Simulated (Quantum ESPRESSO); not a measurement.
Quantum ESPRESSO run on SnPbSe2 (R-3m, 4 atoms in the cell): self-consistent single point

Method of the run: PBEsol, GBRV 1.5 ultrasoft (PBESOL) pseudopotentials (plane waves; Quantum ESPRESSO).

The input file:

```fortran
&CONTROL
 calculation = 'scf'
 outdir = './out'
 pseudo_dir = './'
 verbosity = 'high'
 tprnfor = .true.
 tstress = .true.
/
&SYSTEM
 ibrav = 0
 nat = 4
 ntyp = 3
 ecutwfc = 40
 ecutrho = 200
 occupations = 'smearing'
 smearing = 'fd'
 degauss = 0.0036749
/
&ELECTRONS
 conv_thr = 1.0d-10
 mixing_beta = 0.3
/
ATOMIC_SPECIES
Sn   118.7100  sn_pbesol_v1.4.uspp.F.UPF
Pb   207.2000  pb_pbesol_v1.uspp.F.UPF
Se    78.9710  se_pbesol_v1.uspp.F.UPF
ATOMIC_POSITIONS {angstrom}
Sn    0.0000000000    0.0000000000   10.7192460000
Pb    0.0000000000    0.0000000000    0.0000000000
Se    0.0000000000    0.0000000000   16.1336657856
Se    0.0000000000    0.0000000000    5.3048262145
K_POINTS {automatic}
6 6 6  0 0 0
CELL_PARAMETERS {angstrom}
   2.1883753793     1.2634591143     7.1461640000
  -2.1883753793     1.2634591143     7.1461640000
   0.0000000000    -2.5269182287     7.1461640000
```

Output (repeated stretches shortened):

```
     Message from routine setup:
     using ibrav=0 with symmetry is DISCOURAGED, use correct ibrav instead
     G-vector sticks info
     --------------------
     sticks:   dense  smooth     PW     G-vecs:    dense   smooth      PW
     Sum        1807    1443    451                38377    27253    4813

     bravais-lattice index     =            0
     lattice parameter (alat)  =      14.3237  a.u.
     unit-cell volume          =     800.0255 (a.u.)^3
     number of atoms/cell      =            4
     number of atomic types    =            3
     number of electrons       =        40.00
     number of Kohn-Sham states=           24
     kinetic-energy cutoff     =      40.0000  Ry
     charge density cutoff     =     200.0000  Ry
     scf convergence threshold =      1.0E-10
     mixing beta               =       0.3000
     number of iterations used =            8  plain     mixing
     Exchange-correlation= SLA  PW   PSX  PSC
                           (   1   4  10   8   0   0   0)

     crystal axes: (cart. coord. in units of alat)
               a(1) = (   0.288712   0.166688   0.942794 )
               a(2) = (  -0.288712   0.166688   0.942794 )
               a(3) = (   0.000000  -0.333376   0.942794 )

     reciprocal axes: (cart. coord. in units 2 pi/alat)
               b(1) = (  1.731827  0.999871  0.353559 )
               b(2) = ( -1.731827  0.999871  0.353559 )
               b(3) = (  0.000000 -1.999741  0.353559 )

     ./sn_pbesol_v1.4.uspp.F.UPF
     Pseudo is Ultrasoft + core correction, Zval = 14.0
     Using radial grid of  891 points,  6 beta functions with:
     Q(r) pseudized with  8 coefficients,  rinner =    1.350   1.350   1.350
                                                       1.350   1.350

     ./pb_pbesol_v1.uspp.F.UPF
     Pseudo is Ultrasoft + core correction, Zval = 14.0
     Using radial grid of  899 points,  6 beta functions with:
   [... lines left out ...]
         3        Se     tau(   3) = (   0.0000000   0.0000000   2.1285154  )
         4        Se     tau(   4) = (   0.0000000   0.0000000   0.6998660  )

   Crystallographic axes

     site n.     atom                  positions (cryst. coord.)
         1        Sn     tau(   1) = (  0.5000000  0.5000000  0.5000000  )
         2        Pb     tau(   2) = (  0.0000000  0.0000000  0.0000000  )
         3        Se     tau(   3) = (  0.7525560  0.7525560  0.7525560  )
         4        Se     tau(   4) = (  0.2474440  0.2474440  0.2474440  )

     number of k points=    32  Fermi-Dirac smearing, width (Ry)=  0.0037
                       cart. coord. in units 2pi/alat
        k(    1) = (   0.0000000   0.0000000   0.0000000), wk =   0.0092593
        k(    2) = (   0.0000000  -0.3332902   0.0589265), wk =   0.0555556
        k(    3) = (   0.0000000  -0.6665804   0.1178530), wk =   0.0555556
   [... 29 lines left out ...]

     Dense  grid:    38377 G-vectors     FFT dimensions: (  72,  72,  72)

     Smooth grid:    27253 G-vectors     FFT dimensions: (  60,  60,  60)

     Initial potential from superposition of free atoms

     starting charge      38.9977, renormalised to      40.0000

     negative rho (up, down):  1.646E-02 0.000E+00
     Self-consistent Calculation

     iteration #  1     ecut=    40.00 Ry     beta= 0.30
     Davidson diagonalization with overlap

---- Real-time Memory Report at c_bands before calling an iterative solver
           183 MiB given to the printing process from OS
            97 MiB allocation reported by mallinfo(arena+hblkhd)
------------------
     ethr =  1.00E-02,  avg # of iterations =  2.3

     negative rho (up, down):  1.524E-02 0.000E+00

     total energy              =    -409.39586285 Ry
     estimated scf accuracy    <       1.00050267 Ry

     iteration #  2     ecut=    40.00 Ry     beta= 0.30
     Davidson diagonalization with overlap

---- Real-time Memory Report at c_bands before calling an iterative solver
           237 MiB given to the printing process from OS
           112 MiB allocation reported by mallinfo(arena+hblkhd)
------------------
     ethr =  2.50E-03,  avg # of iterations =  2.0

     negative rho (up, down):  1.510E-02 0.000E+00

     total energy              =    -409.53221894 Ry
   [... lines left out ...]
     estimated scf accuracy    <       0.01471676 Ry

   [... 9 blocks of this kind left out ...]

     iteration # 13     ecut=    40.00 Ry     beta= 0.30
     Davidson diagonalization with overlap

---- Real-time Memory Report at c_bands before calling an iterative solver
           244 MiB given to the printing process from OS
           119 MiB allocation reported by mallinfo(arena+hblkhd)
------------------
     ethr =  4.35E-12,  avg # of iterations =  2.2

     negative rho (up, down):  1.552E-02 0.000E+00

     total energy              =    -409.53920844 Ry
     estimated scf accuracy    <          2.3E-10 Ry

     iteration # 14     ecut=    40.00 Ry     beta= 0.30
     Davidson diagonalization with overlap

---- Real-time Memory Report at c_bands before calling an iterative solver
           244 MiB given to the printing process from OS
           119 MiB allocation reported by mallinfo(arena+hblkhd)
------------------
     ethr =  5.73E-13,  avg # of iterations =  6.1

     negative rho (up, down):  1.552E-02 0.000E+00
     End of self-consistent calculation

          k = 0.0000 0.0000 0.0000 (  3381 PWs)   bands (ev):

   -14.2086 -14.2086 -14.2083 -14.2031 -14.2031  -9.7011  -9.7011  -9.6884
    -9.6768  -9.6768  -6.1708  -5.2912  -1.1818   1.4561   5.3271   5.3271
     5.3340   5.6258   5.6258   7.2913   7.2926   8.6540   8.6540  11.4585

     occupation numbers
     1.0000   1.0000   1.0000   1.0000   1.0000   1.0000   1.0000   1.0000
     1.0000   1.0000   1.0000   1.0000   1.0000   1.0000   1.0000   1.0000
     1.0000   1.0000   1.0000   0.5507   0.5442   0.0000   0.0000   0.0000

          k = 0.0000-0.3333 0.0589 (  3443 PWs)   bands (ev):

   -14.2106 -14.2068 -14.2067 -14.2041 -14.2027  -9.7097  -9.6941  -9.6848
    -9.6815  -9.6770  -6.0056  -5.2107  -1.0257   0.9786   4.1786   5.1270
     5.2020   5.2982   5.9097   6.3323   8.4542   9.2260   9.5276  10.6067

     occupation numbers
     1.0000   1.0000   1.0000   1.0000   1.0000   1.0000   1.0000   1.0000
     1.0000   1.0000   1.0000   1.0000   1.0000   1.0000   1.0000   1.0000
     1.0000   1.0000   1.0000   1.0000   0.0000   0.0000   0.0000   0.0000

   [... 30 blocks of this kind left out ...]

     the Fermi energy is     7.3015 ev

!    total energy              =    -409.53920844 Ry
     estimated scf accuracy    <          4.3E-11 Ry
     smearing contrib. (-TS)   =      -0.00018836 Ry
     internal energy E=F+TS    =    -409.53902008 Ry

     The total energy is F=E-TS. E is the sum of the following terms:
     one-electron contribution =    -112.06004032 Ry
     hartree contribution      =      79.89071534 Ry
     xc contribution           =    -164.21934299 Ry
     ewald contribution        =    -213.15035211 Ry

     convergence has been achieved in  14 iterations

     negative rho (up, down):  1.552E-02 0.000E+00

     Forces acting on atoms (cartesian axes, Ry/au):

     atom    1 type  1   force =     0.00000000    0.00000000    0.00000000
     atom    2 type  2   force =     0.00000000    0.00000000   -0.00000000
     atom    3 type  3   force =     0.00000000    0.00000000   -0.00039416
     atom    4 type  3   force =     0.00000000    0.00000000    0.00039416

     Total force =     0.000557     Total SCF correction =     0.000011

     negative rho (up, down):  1.552E-02 0.000E+00
          total   stress  (Ry/bohr**3)                   (kbar)     P=      -38.38
  -0.00026146  -0.00000000  -0.00000000          -38.46       -0.00       -0.00
  -0.00000000  -0.00026146  -0.00000000           -0.00      -38.46       -0.00
  -0.00000000  -0.00000000  -0.00025969           -0.00       -0.00      -38.20

   JOB DONE.
```

The run converged in 14 iterations.

The starting cell comes from a database of computed structures (which also holds hypothetical and non-ambient phases and stackings), without a prior relaxation at this level. Its lattice was rescaled by a random factor within 2.5 % of one. With a pressure of about -4 GPa the cell is away from its equilibrium volume at this level. The run gives no clean gap (levels at the Fermi energy touch, overlap or are partly filled at this smearing), which alone does not show that the compound is a metal.

Cost on one core of a shared machine: roughly 4 min.
